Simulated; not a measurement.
For antifluorite K2O, LDA (PAW) gives:

| Quantity | Value |
|---|---|
| equilibrium lattice constant a | 6.182 Å |
| bulk modulus B0 | 38.0 GPa |
| cohesive energy | 3.24 eV/atom |
| band gap at the measured cell | 1.61 eV |

Q: What does HSE06 (PAW) give for the same quantities?

A: 
- lattice constant a: 6.396 Å (rises by 3.5 %)
- bulk modulus: 31.1 GPa (shrinks by 18 %)
- cohesive energy: 2.44 eV/atom (drops by 0.80 eV/atom)
- band gap at the measured cell: 3.01 eV (rises by 1.40 eV)

For comparison: lattice constant a 6.440 Å (measured, temperature not stated, no zero-point or thermal correction; as tabulated in Syrotyuk et al. (2015), arXiv:1510.06546).

Changes are worked out from the printed values.

Unless a cell is named, each level is at its own relaxed cell (LDA 19.69, HSE06 21.80 Å³/atom).

Density-functional gaps are differences of (generalised) Kohn–Sham levels.

The program's density-functional and Hartree–Fock values are scalar-relativistic unless marked +SOC, with PAW data made under PBE.
